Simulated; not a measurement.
# Response to strain in Ta

Start from Ta in the bcc (W type) structure (space group Im-3m, No. 229; relaxed with 0.1 eV smearing).

```
Ta
1.0
   -1.66023     1.66023     1.66023
    1.66023    -1.66023     1.66023
    1.66023     1.66023    -1.66023
Ta
1
Direct
  0.00000   0.00000   0.00000
```

Cartesian axes are those of the cell as printed.

Strains are applied to the cell and any free atomic positions relax.

Computed with PBE, no spin-orbit coupling.

Notes on the quantities. energy relative to the base: free energy F; pressure: mean of the normal stresses, compression positive.

```csv
variant,energy relative to the base,pressure,shortest interatomic distance
base,0 meV/atom,0.0 GPa,2.876 Å
tensor shear ε_xy = +1.14 %,[?],0.1 GPa,[?]
tensor shear ε_xy = +1.71 %,+4.8 meV/atom,0.1 GPa,2.843 Å
tensor shear ε_xy = +1.43 %,+3.4 meV/atom,0.1 GPa,2.848 Å
tensor shear ε_xy = +0.86 %,+1.2 meV/atom,0.0 GPa,2.859 Å
tensor shear ε_xy = +0.57 %,+0.5 meV/atom,0.0 GPa,2.865 Å
tensor shear ε_xy = +2.00 %,+6.6 meV/atom,0.2 GPa,2.837 Å
tensor shear ε_xy = +0.29 %,+0.1 meV/atom,0.0 GPa,2.870 Å
```

Task: Complete the table.

Result: 
- tensor shear ε_xy = +1.14 %, energy relative to the base: +2.1 meV/atom
- tensor shear ε_xy = +1.14 %, shortest interatomic distance: 2.854 Å

No phonon test of stability was made. The final runs are not spin-polarised.
